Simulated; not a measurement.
# PBE against PBEsol: hypothetical Pm-3n AlN, pressure 0.7 GPa

Take AlN (space group Pm-3n, No. 223; a = 5.372 Å; a hypothetical phase, not in the database extracts checked) as the base.

(Cell as relaxed with PBE.)

Levels (PAW): PBE (420 eV, spin-orbit coupling left out); PBEsol (420 eV, no SOC).

Each level relaxes its own structure.

```csv
base,PBE,PBEsol
volume per atom,12.92 Å³,12.72 Å³
lattice parameter a,5.372 Å,5.344 Å
band gap,2.64 eV,2.54 eV
```

One thing is altered: a hydrostatic pressure of 0.7 GPa.

```tsv
quantity	PBE	PBEsol
gap character	direct at Γ	(withheld)
band gap	2.65 eV	(withheld)
lattice parameter a	5.365 Å	(withheld)
shift of the gap caused by the change	+0.01 eV	(withheld)
```

### Question
Predict the PBEsol column.

### Answer

- gap character, PBEsol: direct at Γ
- band gap, PBEsol: 2.55 eV
- lattice parameter a, PBEsol: 5.336 Å
- shift of the gap caused by the change, PBEsol: +0.01 eV

PBE's band gap lies 0.094 eV above PBEsol's; PBE's lattice parameter a lies 0.0284 Å above PBEsol's (0.5 %); the two agree on the gap character and shift of the gap caused by the change. Neither level is exact; PBEsol is the comparison here, not a measurement.

Load acts through the strain it causes; cell and atoms are relaxed under it. Whether these cells are dynamically stable was not tested.
